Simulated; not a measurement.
The parent structure is CsPbF$_{3}$ in the cubic perovskite structure (space group Pm-3m, No. 221).

```
CELL_PARAMETERS angstrom
      4.81420     0.00000     0.00000
      0.00000     4.81420     0.00000
      0.00000     0.00000     4.81420
ATOMIC_POSITIONS crystal
  Cs 0.50000 0.50000 0.50000
  Pb 0.00000 0.00000 0.00000
  F  0.00000 0.50000 0.00000
  F  0.50000 0.00000 0.00000
  F  0.00000 0.00000 0.50000
```

Levels (PAW): PBEsol (420 eV, no spin-orbit coupling); PBEsol+SOC (420 eV, with spin-orbit coupling).

The geometry is relaxed with PBEsol.

| Property | Value |
|---|---|
| PBEsol lowest conduction level above the VBM at special points | R 2.62 eV; X 3.07 eV; M 3.65 eV; Γ 4.40 eV |
| PBEsol width of the top valence band | 3.56 eV |

Q: What does PBEsol+SOC give at this geometry for the lowest conduction level above the VBM at special points, electron mass and width of the top valence band?

A: The lowest conduction level above the VBM at special points becomes R 1.53 eV; X 2.84 eV; M 2.70 eV; Γ 4.41 eV (PBEsol: R 2.62 eV; X 3.07 eV; M 3.65 eV; Γ 4.40 eV); the electron mass comes out as 0.33 mₑ (at R); the width of the top valence band hardly moves (3.56 eV against 3.54 eV).

Single points use the geometry relaxed with PBEsol. Differences between runs with and without spin-orbit coupling are approximate. Spin-orbit coupling, missing from the scalar runs, can matter with Pb. The levels and masses belong to the bands next to the band gap. Masses are band curvatures over ±0.01 Å⁻¹ around the edge. Stability against distortions was not tested. Many cubic perovskites are stable only at high temperature; tilts and polar distortions were not tested.
